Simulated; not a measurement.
# CoAl (Pm-3m): the defect Co vacancy

Calculation: PBE, PAW (plane waves to 420 eV). Set-up: 54-site cell; 4×4×4 shifted k-points; start: the Co site; no Hubbard U; not converged in cell size; the relaxation kept the symmetry of the starting site.

Neighbours after relaxation, in Å: of the emptied site: Al 2.39, Al 2.39, Al 2.39, Al 2.39, Al 2.39, Al 2.39, Al 2.39, Al 2.39 (the full nearest-neighbour shell).

Formation energies E_f are those of the neutral cell. Chemical conditions: Al-rich (Δμ(Co) = -0.92 eV, bounded by Al5Co2 (P6_3/mmc); only phases computed here count, gases as isolated molecules at 0 K); Co-rich (Δμ(Co) = 0.00 eV; only phases computed here count, gases as isolated molecules at 0 K). Reference phases: Co: hcp Co, ferromagnetic.

```json
[
 {"charge": "0", "moment (μB)": "not spin-polarised", "point group": "Oh", "largest move off a lattice site (Å)": "0.08", "E_f, Al-rich (eV)": "0.36", "E_f, Co-rich (eV)": "1.28"}
]
```

Point groups are those of the whole cell at tolerances of 0.03 and 0.1 Å ("near" where only the looser one holds); none is given for unsettled states.

All states together cost around 8 core-minutes (rough).
